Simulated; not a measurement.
The parent structure is GaP in the zinc blende structure (space group F-43m, No. 216).

```xyz
2
Lattice="0.0000 2.7530 2.7530 2.7530 0.0000 2.7530 2.7530 2.7530 0.0000" Properties=species:S:1:pos:R:3 pbc="T T T"
Ga     0.0000     0.0000     0.0000
P      1.3765     1.3765     1.3765
```

Cartesian axes are those of the cell as printed.

The values are results of PBE (plane waves to 420 eV, PAW, without spin-orbit coupling), not measurements.

Before the change:

| Property | Result |
|---|---|
| Band gap | 1.58 eV |
| Valence-band top at Γ | 0.00, 0.00, 0.00 eV |
| Gap character | direct at Γ |

It is then changed as follows: compressive biaxial strain of 0.83 % in the plane normal to [111], as in epitaxy on a mismatched substrate; the out-of-plane cell vector and the atoms relax.

**Question.** What happens to the band gap, energy relative to the base, out-of-plane strain, valence-band top at Γ and gap character?

**Answer.** The band gap drops by 0.03 eV, from 1.58 eV to 1.55 eV; the energy grows by 1.7 meV/atom; the out-of-plane strain comes out as +0.36 %; the valence-band top at Γ (three highest levels, from the VBM) changes from 0.00, 0.00, 0.00 eV to 0.00, 0.00, -0.09 eV; the gap character goes from direct at Γ to indirect, Γ → L.

Whether these cells are dynamically stable was not tested. The real GaP has an indirect gap at ambient pressure; PBE orders its close-lying valleys differently. k-point labels follow each cell's own Brillouin zone.

The program is a first-principles code.
